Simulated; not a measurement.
**Effect of biaxial strain +2.50 %, plane normal [111], relaxed out of plane on Ir**

Base system: Ir in the fcc (Cu type) structure (space group Fm-3m, No. 225; a = 3.872 Å; relaxed with 0.1 eV smearing). Axes: x, y, z lie along the cube axes.

Now apply this change: biaxial strain +2.50 %, plane normal [111], relaxed out of plane (Cartesian); in-plane vectors clamped, the third vector and the atoms free.

Computed with PBE/PAW, spin-orbit coupling left out. Γ-centred 29×29×29 mesh, Fermi–Dirac width 0.1 eV.

| quantity | base | changed | shift |
|---|---|---|---|
| volume per atom | 14.51 Å³ | 15.05 Å³ | +0.54 Å³ |
| space group | Fm-3m (No. 225) | R-3m (No. 166) | – |
| shortest interatomic distance | 273.8 pm | 273.8 pm | 0.0 pm |
| energy relative to the base (free energy F) | 0 meV/atom | +40 meV/atom | +40 meV/atom |
| band gap | zero | zero | – |
| out-of-plane strain | – | -1.25 % | – |
| ratio −ε⊥/ε∥ | – | 0.50 | – |
| mean in-plane stress (compression positive) | – | -16.4 GPa | – |

Whether these cells are dynamically stable was not tested. All final runs are without spin polarisation.
